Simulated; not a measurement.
Surface energy of the (31-42) surface of hcp Zr in its 1x1 cell, outermost plane spacing 0.25 Å in the ideal cut, worked from total energies, which count from the potentials' own zero.

These are r2SCAN, at the PBE geometry (plane waves to 500 eV, PAW) values and carry that method's errors.

Set-up: 30 atoms, 10.7 Å thick at the start; mesh 5x5x1; 0.1 eV smearing; dipole correction on; single point; on the structure that PBE left under its start's symmetry; no spin, no spin-orbit, no U.

```json
[
 {"quantity": "slab, Zr30", "value": "-125836.3879 eV"},
 {"quantity": "bulk cell, Zr2, on the slab's in-plane mesh", "value": "-8390.0436 eV"},
 {"quantity": "area of one face", "value": "62.916 Å²"}
]
```

Question: What surface energy follows, as the mean over the slab's two faces?

Answer: the slab holds N = 15 bulk cells, so E(slab) − N·E(bulk) = 14.266 eV. Divided by 2A = 125.83 Å² this is 113.4 meV/Å², and with 1 eV/Å² = 16.02 J/m², γ = 1.82 J/m².
